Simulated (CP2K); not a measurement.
## CP2K run on PtAl2 (Fm-3m, 3 atoms in the cell): self-consistent single point

Level of theory: CP2K with revPBE, GPW, TZVP-MOLOPT-SR-GTH basis, GTH-PBE potentials (GTH_POTENTIALS).

This input was run:

```
&GLOBAL
  PROJECT calc
  RUN_TYPE ENERGY_FORCE
  PRINT_LEVEL LOW
&END GLOBAL
&FORCE_EVAL
  METHOD Quickstep
  STRESS_TENSOR ANALYTICAL
  &DFT
    BASIS_SET_FILE_NAME BASIS_MOLOPT_UCL
    POTENTIAL_FILE_NAME GTH_POTENTIALS
    &QS
      METHOD GPW
      EPS_DEFAULT 1E-10
    &END QS
    &MGRID
      CUTOFF 500
      REL_CUTOFF 50
      NGRIDS 5
    &END MGRID
    &SCF
      SCF_GUESS ATOMIC
      EPS_SCF 1E-6
      MAX_SCF 100
      ADDED_MOS 5
      &DIAGONALIZATION
        ALGORITHM STANDARD
      &END DIAGONALIZATION
      &MIXING
        METHOD BROYDEN_MIXING
        ALPHA 0.3
        NBUFFER 10
        BETA 1.5
      &END MIXING
      &SMEAR ON
        METHOD MARZARI_VANDERBILT
        SIGMA [eV] 0.272
      &END SMEAR
    &END SCF
    &KPOINTS
      SCHEME MACDONALD 7 7 7 0.07142857143 0.07142857143 0.07142857143
    &END KPOINTS
    &XC
      &XC_FUNCTIONAL
        &PBE
          PARAMETRIZATION REVPBE
        &END PBE
      &END XC_FUNCTIONAL
    &END XC
    &PRINT
      &MO
        EIGENVALUES T
        OCCUPATION_NUMBERS T
        NDIGITS 8
        FILENAME mo
        &EACH
          QS_SCF 0
        &END EACH
        ADD_LAST NUMERIC
      &END MO
      &MULLIKEN OFF
      &END MULLIKEN
    &END PRINT
  &END DFT
  &SUBSYS
    &CELL
      A 4.17900100 0.00000000 0.00000000
      B 2.08950100 3.61912100 0.00000000
      C 2.08950100 1.20637400 3.41214000
      PERIODIC XYZ
    &END CELL
    &COORD
      Al       2.08950075     1.20637375     0.85303500
      Al       6.26850225     3.61912125     2.55910500
      Pt       0.00000000     0.00000000     0.00000000
    &END COORD
    &KIND Al
      BASIS_SET TZVP-MOLOPT-SR-GTH-q3
      POTENTIAL GTH-PBE-q3
    &END KIND
    &KIND Pt
      BASIS_SET TZVP-MOLOPT-SR-GTH-q18
      POTENTIAL GTH-PBE-q18
    &END KIND
  &END SUBSYS
  &PRINT
    &FORCES ON
    &END FORCES
    &STRESS_TENSOR ON
    &END STRESS_TENSOR
  &END PRINT
&END FORCE_EVAL
```

Log, with long lists cut:

```
 GLOBAL| Method name                                                        CP2K
 GLOBAL| Project name                                                       calc
 GLOBAL| Run type                                                   ENERGY_FORCE

 TOTAL NUMBERS AND MAXIMUM NUMBERS

  Total number of            - Atomic kinds:                                   2
                             - Atoms:                                          3
                             - Shell sets:                                     3
                             - Shells:                                        25
                             - Primitive Cartesian functions:                 14
                             - Cartesian basis functions:                     77
                             - Spherical basis functions:                     69

  Maximum angular momentum of- Orbital basis functions:                        3
                             - Local part of the GTH pseudopotential:          2
                             - Non-local part of the GTH pseudopotential:      5

 SCF PARAMETERS         Density guess:                                    ATOMIC
                        max_scf:                                             100
                        max_diis:                                              4
                        eps_scf:                                        1.00E-06
                        eps_diis:                                       1.00E-01
                        eps_eigval:                                     1.00E-05
                        level_shift [a.u.]:                             0.000000
                        added MOs                                         5    0
                        Mixing method:                            BROYDEN_MIXING
                                                charge density mixing in g-space
                        Smear method:                         MARZARI_VANDERBILT
                        Smearing width (sigma) [a.u.]:                  1.00E-02
                        Accuracy threshold:                             1.00E-10
                        No outer SCF

 Extrapolation method: initial_guess

 Number of electrons:                                                         24
 Number of occupied orbitals:                                                 12
 Number of molecular orbitals:                                                17

 Number of orbital functions:                                                 69
 Number of independent orbital functions:                                     69

 SCF WAVEFUNCTION OPTIMIZATION

  Step     Update method      Time    Convergence         Total energy    Change
     1 NoMix/Diag. 0.30E+00      -     1.45138529      -125.0845984961 -1.25E+02
     2 Broy./Diag. 0.30E+00      -     0.08700187      -126.1688610732 -1.08E+00
     3 Broy./Diag. 0.30E+00      -     0.09326623      -125.2434420884  9.25E-01
     4 Broy./Diag. 0.30E+00      -     0.00975259      -124.4643281920  7.79E-01
     5 Broy./Diag. 0.30E+00      -     0.01023538      -124.4223307553  4.20E-02
     6 Broy./Diag. 0.30E+00      -     0.00461518      -124.4514536747 -2.91E-02
     7 Broy./Diag. 0.30E+00      -     0.00151859      -124.4573396369 -5.89E-03
   [... 3 lines left out ...]
    11 Broy./Diag. 0.30E+00      -     0.00002553      -124.4533221065  6.72E-05
    12 Broy./Diag. 0.30E+00      -     0.00002855      -124.4533048203  1.73E-05
    13 Broy./Diag. 0.30E+00      -     0.00000319      -124.4533769971 -7.22E-05
    14 Broy./Diag. 0.30E+00      -     0.00000354      -124.4533800943 -3.10E-06
    15 Broy./Diag. 0.30E+00      -     0.00000055      -124.4533813535 -1.26E-06

  *** SCF run converged in    15 steps ***

  Electronic density on regular grids:        -23.9999999999        0.0000000001
  Core density on regular grids:               23.9999999972       -0.0000000028
  Total charge density on r-space grids:       -0.0000000027
  Total charge density g-space grids:          -0.0000000027

  Overlap energy of the core charge distribution:               0.00000000005824
  Self energy of the core charge distribution:               -194.08121674042818
  Core Hamiltonian energy:                                     42.99761497770476
  Hartree energy:                                              40.02516243341608
  Exchange-correlation energy:                                -13.39535946180522
  Smearing free energy correction:                              0.00041743763500
  Fermi energy:                                                 0.31871942273555

  Total energy:                                              -124.45338135347592

 ENERGY| Total FORCE_EVAL ( QS ) energy [hartree]           -124.453382447621763

 FORCES| Atomic forces [hartree/bohr]
 FORCES|   Atom     x               y               z               |f|
 FORCES|      1  6.91222062E-05  3.97864823E-05  2.80634515E-05   8.45482162E-05
 FORCES|      2 -6.91448724E-05 -3.97423855E-05 -2.80840147E-05   8.45528383E-05
 FORCES|      3  2.26664909E-08 -4.40955381E-08  2.05614330E-08   5.36745640E-08
 FORCES| Sum     2.31199498E-13  1.26606059E-12 -1.83083817E-12
 FORCES| Total atomic force                                       2.23793008E-12

 STRESS| Analytical stress tensor [bar]
 STRESS|                        x                   y                   z
 STRESS|      x        2.73229578950E+04  -6.22306177503E+02  -4.39618011290E+02
 STRESS|      y       -6.22306177503E+02   2.80411576485E+04  -2.53246299659E+02
 STRESS|      z       -4.39618011290E+02  -2.53246299659E+02   2.82223333987E+04
 STRESS| 1/3 Trace                                             2.78621496474E+04
```

The run converged in 15 iterations.

The starting cell has typed, rounded lattice constants, without a prior relaxation at this level. Spin polarisation is off. The shifted 7 × 7 × 7 k-mesh doesn't keep the full cubic symmetry: the shear stresses, the unequal diagonal stresses and the small forces on Al are artefacts of it, and would vanish on a converged mesh. Values carry the incompleteness of an atom-centred basis. The potentials were made for another functional than the one used.

Cost on one core of a shared machine: roughly 3 min.
